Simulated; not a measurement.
MgSe under load (space group I4/mmm), PBEsol with spin-orbit coupling, rigid bands. Condition of this run: uniaxial stress zz = -1 GPa (compression positive) (the target of the relaxation). Band gap 1.59 eV, N_c = 9.20e18 cm⁻³ and N_v = 2.62e19 cm⁻³ at 300 K, conductivity masses along y (a = (0.00, 2.72, 2.75) Å; b = (2.72, 0.00, 2.75) Å; c = (2.72, 2.72, 0.00) Å) of 0.320 mₑ (electrons) and 0.986 mₑ (holes). Take k_BT = 0.02585 eV.

Q: What built-in voltage has an abrupt junction with N_A = 1e17 and N_D = 1e18 cm⁻³, all dopants ionised?

A: V_bi = E_g/e − (k_BT/e) ln(N_c N_v/(N_A N_D)) = 1.59 − 0.02585 × 7.79 = 1.39 V, for the computed gap.

Q: What thermal injection velocity √(2k_BT/πm) limits a ballistic channel along the direction named?

A: 9.51e6 cm/s for electrons and 5.42e6 cm/s for holes, a ratio of √(m_h/m_e) = 1.76, for dilute carriers.

Q: Find the intrinsic carrier density and the intrinsic Fermi level.

A: n_i = √(N_c N_v) exp(−E_g/2k_BT) = 1.55e19 × exp(−30.75) = 6.8e5 cm⁻³. The level lies (k_BT/2) ln(N_v/N_c) = 14 meV from mid-gap (positive towards the conduction band). Each 0.1 eV added to the gap lowers n_i by a factor of 6.9.

Rigid bands with the computed gap; masses take one relaxation time for all states.
